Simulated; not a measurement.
GeS₂ (I-42d, No. 122, 6 atoms in the cell; start mp-7582), treated with PBE (plane waves, PAW).

Settings: plane-wave cutoff 500 eV, 10×10×10 k mesh, Fermi–Dirac smearing 0.05 eV, scalar-relativistic PAW data made under PBE.

Cell (relaxed at this level):

GeS2 is modelled in the tetragonal space group I-42d (No. 122), Pearson symbol tI12. Conventional cell: a = 5.802 Å, b = 5.802 Å, c = 9.098 Å, α = 90.00°, β = 90.00°, γ = 90.00°. Ge on 4a sees 4 S at 2.253 Å (tetrahedral). S on 8d has 2 Ge at 2.253 Å (bent). (Neighbours: up to the widest gap in distance over summed covalent radii, below 1.35, at either atom.)
(The calculation used a cell of 6 atoms; values per cell refer to that cell.)

**Question.** Give the computed band gap.

**Answer.** 
* **band gap**: 2.53 eV (on the SCF k mesh)

Note: the relaxation could not lower the start's symmetry, so the cell can be a saddle point above a distorted one.

Spin–orbit coupling is not included.

The computed numbers hold no vibrational or temperature effects.

A start named mp-… is a Materials Project structure, which need not be a measured phase.

The program is a first-principles code.
